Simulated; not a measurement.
```
CELL_PARAMETERS angstrom
      3.93647     0.00000     0.00000
      0.00000     3.93647     0.00000
      0.00000     0.00000    33.47177
ATOMIC_POSITIONS crystal
  Sr 0.00000 0.00000 0.05854
  O  0.50000 0.50000 0.06323
  Sn 0.50000 0.50000 0.12477
  O  0.50000 0.00000 0.12945
  O  0.00000 0.50000 0.12945
  Sr 0.00000 0.00000 0.18784
  O  0.50000 0.50000 0.18951
  Sn 0.50000 0.50000 0.25222
  O  0.50000 0.00000 0.25222
  O  0.00000 0.50000 0.25222
  Sr 0.00000 0.00000 0.31660
  O  0.50000 0.50000 0.31492
  Sn 0.50000 0.50000 0.37966
  O  0.50000 0.00000 0.37499
  O  0.00000 0.50000 0.37499
  Sr 0.00000 0.00000 0.44589
  O  0.50000 0.50000 0.44120
  Sn 0.50000 0.50000 0.50829
  O  0.50000 0.00000 0.50036
  O  0.00000 0.50000 0.50036
  K  0.00000 0.00000 0.56846
  O  0.50000 0.50000 0.57106
  Nb 0.50000 0.50000 0.63010
  O  0.50000 0.00000 0.63136
  O  0.00000 0.50000 0.63136
  K  0.00000 0.00000 0.69143
  O  0.50000 0.50000 0.69184
  Nb 0.50000 0.50000 0.75222
  O  0.50000 0.00000 0.75222
  O  0.00000 0.50000 0.75222
  K  0.00000 0.00000 0.81301
  O  0.50000 0.50000 0.81260
  Nb 0.50000 0.50000 0.87434
  O  0.50000 0.00000 0.87308
  O  0.00000 0.50000 0.87308
  K  0.00000 0.00000 0.93598
  O  0.50000 0.50000 0.93337
  Sn 0.50000 0.50000 0.99614
  O  0.50000 0.00000 0.00408
  O  0.00000 0.50000 0.00408
```

Calculation: PBE (plane waves to 420 eV, PAW). Spin–orbit coupling is left out; the runs are not spin-polarised. Its k-point mesh 9×9×1, Fermi–Dirac width 0.05 eV.

Problem. This cell holds two materials in layers. Name them, and give its gap.

Solution. A (001) superlattice of 4 unit cells of SrSnO3 and 4 of KNbO3 (both in the cubic perovskite type), in-plane lattice that of SrTiO3; the last plane of KNbO3 is replaced by that of SrSnO3, so both interfaces are alike; the cell holds Sr4O24Sn5K4Nb3 (SrSnO3 and KNbO3 held in this type, which need not be the stable form; untilted and non-polar, as the cell's symmetry holds it, where a distortion can lie lower).
| Quantity | Value |
|---|---|
| strain of bulk SrSnO3 held on this lattice, in plane and along the normal | -4.15 %, then +2.64 % |
| strain of bulk KNbO3 held on this lattice, in plane and along the normal | -2.23 %, then +0.92 % |
| PBE gap of the superlattice by band count | none: with an SnO2 plane in place of an NbO2 plane the cell is one electron short of filled bands (an odd count, 329), so it is a hole-doped metal in a run without spin polarisation; this says nothing of a gap in the stoichiometric superlattice |
| band offsets | not given, since the middle of a layer isn't like its bulk (the averaged potential bends, or planes rumple or pair) |
